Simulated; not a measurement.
H on the 1x1 (111) surface of fcc Ag, one in a 2x2 cell, energies for each (29.8 Å²). Energies are against ½ H2(g), without zero-point or thermal terms; each row is named by its start.

The numbers are results of PBE (plane waves to 420 eV, PAW), not measurements.

Set-up: 17 atoms, 7.1 Å thick at the start under the adsorbate (thin: gaps and levels are the slab's own); mesh 6x6x1; 0.1 eV smearing; dipole correction on; 8 atoms held, the rest relaxed; each run with such symmetry as its start has; no spin, no spin-orbit, no U, no dispersion correction.

A negative adsorption energy means that the adsorbate is more stable on the surface than in its reference. Starts that drift may end in the same place. Heights count from the host atoms within 0.3 Å of the top one.

```
starting site                           E_ads (eV)  height (Å)  nearest host atom (Å)  bonded to  Δ work function (eV)  lateral drift (Å)
--------------------------------------  ----------  ----------  ---------------------  ---------  --------------------  -----------------
top Ag                                        0.73        1.68                Ag 1.66         Ag                  0.54                0.0
hollow Ag-Ag-Ag over Ag at depth 2.4 Å        0.27        0.89                Ag 1.92       3 Ag                  0.08                0.0
hollow Ag-Ag-Ag over Ag at depth 4.7 Å        0.25        0.88                Ag 1.91       3 Ag                  0.07                0.0
bridge Ag-Ag (span 2.9 Å)                     0.25        0.90                Ag 1.92       3 Ag                  0.08                0.8
```
